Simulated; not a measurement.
A structure of Li(Nb,Sb)O3 alloy cell Li8Nb7O24Sb (LiNbO3 type start) off equilibrium:

```yaml
crystal:
  lattice:
    - [0.00000, -6.01651, -4.68054]
    - [-5.21045, 3.00825, -4.68054]
    - [5.21045, 3.00825, -4.68054]
  atoms:
    - { symbol: Li, position: [0.77800, 0.78022, 0.27872] }
    - { symbol: Li, position: [0.77872, 0.27800, 0.78022] }
    - { symbol: Li, position: [0.27597, 0.77597, 0.77597] }
    - { symbol: Li, position: [0.28022, 0.27872, 0.27800] }
    - { symbol: Li, position: [0.28237, 0.28192, 0.78182] }
    - { symbol: Li, position: [0.28182, 0.78237, 0.28192] }
    - { symbol: Li, position: [0.78286, 0.28286, 0.28286] }
    - { symbol: Li, position: [0.78192, 0.78182, 0.78237] }
    - { symbol: Nb, position: [0.50186, 0.49034, 0.99836] }
    - { symbol: Nb, position: [0.49836, 0.00186, 0.49034] }
    - { symbol: Nb, position: [0.00003, 0.50003, 0.50003] }
    - { symbol: Nb, position: [0.99034, 0.99836, 0.00186] }
    - { symbol: Nb, position: [0.00068, 0.99985, 0.49904] }
    - { symbol: Nb, position: [0.99904, 0.50068, 0.99985] }
    - { symbol: Sb, position: [0.48968, 0.98968, 0.98968] }
    - { symbol: Nb, position: [0.49985, 0.49904, 0.50068] }
    - { symbol: O, position: [0.73537, 0.04060, 0.41462] }
    - { symbol: O, position: [0.73476, 0.53808, 0.91321] }
    - { symbol: O, position: [0.23702, 0.03961, 0.91720] }
    - { symbol: O, position: [0.23539, 0.54047, 0.41405] }
    - { symbol: O, position: [0.91405, 0.73539, 0.54047] }
    - { symbol: O, position: [0.91462, 0.23537, 0.04060] }
    - { symbol: O, position: [0.41720, 0.73702, 0.03961] }
    - { symbol: O, position: [0.41320, 0.23476, 0.53808] }
    - { symbol: O, position: [0.03808, 0.91321, 0.23476] }
    - { symbol: O, position: [0.04047, 0.41405, 0.73539] }
    - { symbol: O, position: [0.53961, 0.91720, 0.73702] }
    - { symbol: O, position: [0.54060, 0.41462, 0.23537] }
    - { symbol: O, position: [0.04000, 0.23511, 0.41231] }
    - { symbol: O, position: [0.03893, 0.73567, 0.91246] }
    - { symbol: O, position: [0.53802, 0.23637, 0.91170] }
    - { symbol: O, position: [0.54182, 0.73434, 0.41796] }
    - { symbol: O, position: [0.23567, 0.91246, 0.53893] }
    - { symbol: O, position: [0.23434, 0.41796, 0.04182] }
    - { symbol: O, position: [0.73637, 0.91170, 0.03802] }
    - { symbol: O, position: [0.73511, 0.41231, 0.54000] }
    - { symbol: O, position: [0.91796, 0.04182, 0.73434] }
    - { symbol: O, position: [0.91231, 0.54000, 0.23511] }
    - { symbol: O, position: [0.41170, 0.03802, 0.23637] }
    - { symbol: O, position: [0.41246, 0.53893, 0.73567] }
```

The numbers are results of PBE (plane waves to 420 eV, PAW), not measurements. No spin–orbit coupling; the runs are not spin-polarised. Its k-point mesh 3×3×3, Fermi–Dirac width 0.01 eV.

Problem. What forces act on the atoms (eV/Å, in the order given), and what is the pressure?

Solution. 
```json
[
 {"atom": "Li1", "Fx": "-0.030", "Fy": "-0.008", "Fz": "0.012"},
 {"atom": "Li2", "Fx": "0.008", "Fy": "0.030", "Fz": "0.012"},
 {"atom": "Li3", "Fx": "0.000", "Fy": "0.000", "Fz": "-0.021"},
 {"atom": "Li4", "Fx": "0.022", "Fy": "-0.022", "Fz": "0.012"},
 {"atom": "Li5", "Fx": "0.003", "Fy": "-0.008", "Fz": "0.026"},
 {"atom": "Li6", "Fx": "-0.008", "Fy": "0.001", "Fz": "0.026"},
 {"atom": "Li7", "Fx": "0.000", "Fy": "0.000", "Fz": "0.008"},
 {"atom": "Li8", "Fx": "0.005", "Fy": "0.006", "Fz": "0.026"},
 {"atom": "Nb9", "Fx": "0.067", "Fy": "-0.132", "Fz": "-0.298"},
 {"atom": "Nb10", "Fx": "-0.148", "Fy": "0.008", "Fz": "-0.298"},
 {"atom": "Nb11", "Fx": "0.000", "Fy": "0.000", "Fz": "-0.313"},
 {"atom": "Nb12", "Fx": "0.081", "Fy": "0.124", "Fz": "-0.298"},
 {"atom": "Nb13", "Fx": "0.006", "Fy": "-0.027", "Fz": "-0.298"},
 {"atom": "Nb14", "Fx": "-0.027", "Fy": "0.008", "Fz": "-0.298"},
 {"atom": "Sb15", "Fx": "0.000", "Fy": "0.000", "Fz": "-0.065"},
 {"atom": "Nb16", "Fx": "0.021", "Fy": "0.019", "Fz": "-0.298"},
 {"atom": "O17", "Fx": "0.236", "Fy": "0.314", "Fz": "0.103"},
 {"atom": "O18", "Fx": "0.214", "Fy": "0.306", "Fz": "0.104"},
 {"atom": "O19", "Fx": "0.049", "Fy": "0.513", "Fz": "0.268"},
 {"atom": "O20", "Fx": "0.244", "Fy": "0.375", "Fz": "0.117"},
 {"atom": "O21", "Fx": "0.203", "Fy": "-0.399", "Fz": "0.117"},
 {"atom": "O22", "Fx": "0.154", "Fy": "-0.361", "Fz": "0.103"},
 {"atom": "O23", "Fx": "0.420", "Fy": "-0.299", "Fz": "0.268"},
 {"atom": "O24", "Fx": "0.158", "Fy": "-0.339", "Fz": "0.104"},
 {"atom": "O25", "Fx": "-0.372", "Fy": "0.033", "Fz": "0.104"},
 {"atom": "O26", "Fx": "-0.447", "Fy": "0.024", "Fz": "0.117"},
 {"atom": "O27", "Fx": "-0.469", "Fy": "-0.214", "Fz": "0.268"},
 {"atom": "O28", "Fx": "-0.390", "Fy": "0.047", "Fz": "0.103"},
 {"atom": "O29", "Fx": "0.408", "Fy": "0.038", "Fz": "0.074"},
 {"atom": "O30", "Fx": "0.476", "Fy": "0.004", "Fz": "0.152"},
 {"atom": "O31", "Fx": "-0.156", "Fy": "0.164", "Fz": "-0.253"},
 {"atom": "O32", "Fx": "0.379", "Fy": "-0.006", "Fz": "0.123"},
 {"atom": "O33", "Fx": "-0.241", "Fy": "0.410", "Fz": "0.152"},
 {"atom": "O34", "Fx": "-0.184", "Fy": "0.332", "Fz": "0.123"},
 {"atom": "O35", "Fx": "-0.065", "Fy": "-0.217", "Fz": "-0.253"},
 {"atom": "O36", "Fx": "-0.237", "Fy": "0.335", "Fz": "0.074"},
 {"atom": "O37", "Fx": "-0.195", "Fy": "-0.325", "Fz": "0.123"},
 {"atom": "O38", "Fx": "-0.171", "Fy": "-0.373", "Fz": "0.074"},
 {"atom": "O39", "Fx": "0.220", "Fy": "0.053", "Fz": "-0.253"},
 {"atom": "O40", "Fx": "-0.234", "Fy": "-0.414", "Fz": "0.152"}
]
```

Pressure: -3.73 GPa.
